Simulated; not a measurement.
Surface energy of the (100) surface of anatase TiO2 in its 1x1 cell (cut with top plane 4 O + 2 Ti, bottom plane 4 O + 2 Ti), outermost plane spacing 1.90 Å in the ideal cut, worked from total energies, which count from the potentials' own zero.

Method: PBE (plane waves to 420 eV, PAW).

Model: 42-atom slab, O28Ti14, 11.4 Å thick at the start, 7x3x1 mesh, Fermi-Dirac 0.025 eV, dipole correction, all atoms relaxed; symmetry of the start imposed; no spin, no spin-orbit, no U.

```json
[
 {"quantity": "slab, O28Ti14", "value": "-50939.7701 eV"},
 {"quantity": "bulk cell, O4Ti2, on the slab's in-plane mesh", "value": "-7277.5000 eV"},
 {"quantity": "area of one face", "value": "36.851 Å²"}
]
```

### Question
What surface energy follows, as the mean over the slab's two faces?

### Answer
the slab holds N = 7 bulk cells, so E(slab) − N·E(bulk) = 2.730 eV. Divided by 2A = 73.70 Å² this is 37.0 meV/Å², and with 1 eV/Å² = 16.02 J/m², γ = 0.59 J/m².
